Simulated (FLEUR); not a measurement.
FLEUR is run on Cs2PtC2 (P-3m1, 5 atoms in the cell), and the run fails. The aim is a self-consistent single point with DFT, LDA (Perdew-Zunger), all-electron FLAPW (FLEUR), scalar-relativistic valence.

Input as run:

```xml
# input of inpgen
scf Cs2PtC2
&input film=f /
5.6301002160 -0.0000000501 0.0000000000
-2.8150500646 4.8758098380 0.0000000000
0.0000000000 0.0000000000 5.2294000000
1.8897261246
1.0 1.0 1.0

5
6 0.0000000000 0.0000000000 0.3795000000
6 0.0000000000 0.0000000000 0.6205000000
55 0.3333333333 0.6666666667 0.2683000000
55 0.6666666667 0.3333333333 0.7317000000
78 0.0000000000 0.0000000000 -0.0000000000

&comp jspins=1 /
&exco xctyp='pz' /
&kpt div1=2 div2=2 div3=2 gamma=t /
&end /
# inp.xml
<?xml version="1.0" encoding="UTF-8" standalone="no"?>
<fleurInput fleurInputVersion="0.39">
   <comment>
      scf Cs2PtC2                                                                                         
   </comment>
   <calculationSetup>
      <cutoffs Kmax="4.7" Gmax="18.8" GmaxXC="18.8" numbands="0"/>
      <scfLoop itmax="100" minDistance="0.00001" maxIterBroyd="99" imix="Anderson" alpha="0.05" precondParam="0.0" spinf="2.0"/>
      <coreElectrons ctail="T" frcor="F" kcrel="0" coretail_lmax="0"/>
      <xcFunctional name="pz" relativisticCorrections="F"/>
      <magnetism jspins="1"/>
      <soc l_soc="F" theta="0.0" phi="0.0" spav="F"/>
      <expertModes spex="0" secvar="F"/>
      <geometryOptimization l_f="T" forcealpha="1.0" forcemix="BFGS" epsdisp="0.00001" epsforce="0.00001"/>
      <ldaU l_linMix="F" mixParam="0.05" spinf="1.0"/>
   </calculationSetup>
   <cell>
      <bzIntegration valenceElectrons="42.0" mode="hist" fermiSmearingEnergy="0.00367493">
         <kPointListSelection listName="default-1"/>
         <!-- k-points included here -->
         <xi:include xmlns:xi="http://www.w3.org/2001/XInclude" href="kpts.xml"> </xi:include>
      </bzIntegration>
      <!-- symmetry operations included here -->
      <xi:include xmlns:xi="http://www.w3.org/2001/XInclude" href="sym.xml"> </xi:include>
      <bulkLattice scale="1.0">
         <bravaisMatrix>
            <row-1>   10.6393474622913011    -0.0000000946752788     0.0000000000000000</row-1>
            <row-2>   -5.3196736491315368     9.2139452294502941     0.0000000000000000</row-2>
            <row-3>    0.0000000000000000     0.0000000000000000     9.8821337959832398</row-3>
         </bravaisMatrix>
      </bulkLattice>
   </cell>
   <atomSpecies>
      <species name="Carbon (C)" element="C" atomicNumber="6">
         <mtSphere radius="1.11" gridPoints="385" logIncrement="0.026"/>
         <atomicCutoffs lmax="3" lnonsphr="3"/>
         <electronConfig flipSpins="F">
            <coreConfig>(1s1/2)</coreConfig>
            <valenceConfig>(2s1/2) (2p1/2) (2p3/2)</valenceConfig>
            <stateOccupation state="(2p1/2)" spinUp="0.3333333333333" spinDown="0.3333333333333"/>
            <stateOccupation state="(2p3/2)" spinUp="0.6666666666667" spinDown="0.6666666666667"/>
         </electronConfig>
         <energyParameters s="2" p="2" d="3" f="4"/>
      </species>
      <species name="Cesium (Cs)" element="Cs" atomicNumber="55">
         <mtSphere radius="2.68" gridPoints="925" logIncrement="0.014"/>
         <atomicCutoffs lmax="3" lnonsphr="3"/>
         <electronConfig flipSpins="F">
            <coreConfig>(1s1/2) (2s1/2) (2p1/2) (2p3/2) (3s1/2) (3p1/2) (3p3/2) (4s1/2) (3d3/2) (3d5/2) (4p1/2) (4p3/2) (4d3/2) (4d5/2)</coreConfig>
            <valenceConfig>(5s1/2) (5p1/2) (5p3/2) (6s1/2)</valenceConfig>
            <stateOccupation state="(6s1/2)" spinUp="0.5" spinDown="0.5"/>
         </electronConfig>
         <energyParameters s="6" p="6" d="5" f="4"/>
         <lo type="SCLO" l="0" n="5" eDeriv="0"/>
         <lo type="SCLO" l="1" n="5" eDeriv="0"/>
      </species>
      <species name="Platinum (Pt)" element="Pt" atomicNumber="78">
         <mtSphere radius="2.40" gridPoints="827" logIncrement="0.016"/>
         <atomicCutoffs lmax="3" lnonsphr="3"/>
         <electronConfig flipSpins="F">
            <coreConfig>(1s1/2) (2s1/2) (2p1/2) (2p3/2) (3s1/2) (3p1/2) (3p3/2) (4s1/2) (3d3/2) (3d5/2) (4p1/2) (4p3/2) (5s1/2) (4d3/2) (4d5/2) (4f5/2) (4f7/2)</coreConfig>
            <valenceConfig>(5p1/2) (5p3/2) (6s1/2) (5d3/2) (5d5/2)</valenceConfig>
            <stateOccupation state="(6s1/2)" spinUp="0.5" spinDown="0.5"/>
            <stateOccupation state="(5d3/2)" spinUp="1.8" spinDown="1.8"/>
            <stateOccupation state="(5d5/2)" spinUp="2.7" spinDown="2.7"/>
         </electronConfig>
         <energyParameters s="6" p="6" d="5" f="5"/>
         <lo type="SCLO" l="1" n="5" eDeriv="0"/>
      </species>
   </atomSpecies>
   <atomGroups>
      <atomGroup species="Carbon (C)">
         <relPos label="                   1">.0000000000 .0000000000 .3795000000</relPos>
         <relPos label="                   2">.0000000000 .0000000000 -.3795000000</relPos>
         <force calculate="T" relaxXYZ="TTT"/>
      </atomGroup>
      <atomGroup species="Cesium (Cs)">
         <relPos label="                   3">1.000/3.000 -1.000/3.000 .2683000000</relPos>
         <relPos label="                   4">-1.000/3.000 1.000/3.000 -.2683000000</relPos>
         <force calculate="T" relaxXYZ="TTT"/>
      </atomGroup>
      <atomGroup species="Platinum (Pt)">
         <relPos label="                   5">.0000000000 .0000000000 .0000000000</relPos>
         <force calculate="T" relaxXYZ="TTT"/>
      </atomGroup>
   </atomGroups>
   <output dos="F" band="F" slice="F">
      <checks vchk="F" cdinf="F"/>
      <bandDOS minEnergy="-.5*Htr" maxEnergy="0.5*Htr" sigma="0.015" storeEVData="T"/>
      <vacuumDOS vacdos="F" integ="F" star="F" nstars="0" locx1="0.0" locy1="0.0" locx2="0.0" locy2="0.0" nstm="0" tworkf="0.0"/>
      <unfoldingBand unfoldBand="F" supercellX="1" supercellY="1" supercellZ="1"/>
      <plotting iplot="0" polar="F">
         <plot TwoD="T" vec1="  1.0  0.0  0.0" vec2="  0.0  1.0  0.0" vec3="  0.0  0.0  1.0" zero="  0.0  0.0  0.0" file="plot"/>
      </plotting>
      <chargeDensitySlicing numkpt="0" minEigenval="0.0" maxEigenval="0.0" nnne="0" pallst="F"/>
      <specialOutput eonly="F"/>
      <magneticCircularDichroism mcd="F" energyLo="-10.0" energyUp="0.0"/>
   </output>
  <!-- We include the file relax.xml here to enable relaxations (see documentation) -->
  <xi:include xmlns:xi="http://www.w3.org/2001/XInclude" href="relax.xml"> <xi:fallback/> </xi:include>
</fleurInput>
```

Output (repeated stretches shortened):

```
      Welcome to FLEUR        (www.flapw.de)
      MaX-Release 8.1          (www.max-centre.eu)

 ========== k-point set info ==========
 Selected k-point list: default-1
 k-point list type: mesh
 2 x 2 x 2
 Number of k points: 4

 ------------Calculation Setup---------------------------
           1           2           4
 Number of basis functions:         1756
************FLEUR-Warning*****************
Error message: Too low eigenvalue detected
Error occurred in subroutine: fermi
Hint: If the lowest eigenvalue is more than 1Htr below the lowest energy parameter, you probably have picked up a ghoststate
Error from PE:0/1
Warnings not ignored. To make the warning nonfatal create a file 'JUDFT_WARN_ONLY' in the working directory or start FLEUR with the -warn_only command line option.
```

Q: From the messages shown, name the fault and mend the input.

A: The fault is too low an angular cutoff in the spheres; here the program stops on it instead of giving results. To fix it, raise the angular cutoff. The program stopped with an error.

The sound input it was made from differs as follows (other fixes are possible):
```diff
-         <atomicCutoffs lmax="3" lnonsphr="3"/>
+         <atomicCutoffs lmax="6" lnonsphr="4"/>
-         <atomicCutoffs lmax="3" lnonsphr="3"/>
+         <atomicCutoffs lmax="10" lnonsphr="8"/>
-         <atomicCutoffs lmax="3" lnonsphr="3"/>
+         <atomicCutoffs lmax="10" lnonsphr="8"/>
```

With that input, the run converged in 18 iterations: free energy E − TS -927376.2583 eV; top of the valence band (on the code's own zero) 6.39 eV; gap on the k-point mesh 1.11 eV; largest force (vector length) 0.766 eV/Å (DFT, LDA (Perdew-Zunger), all-electron FLAPW (FLEUR), scalar-relativistic valence).

On the sound input: the starting cell comes from a database of published, mostly measured structures (it also holds non-ambient and calculated ones), without a prior relaxation at this level. Spin-orbit coupling is off. Values depend on the basis (sphere radii, cutoffs, local orbitals), which need not be converged.
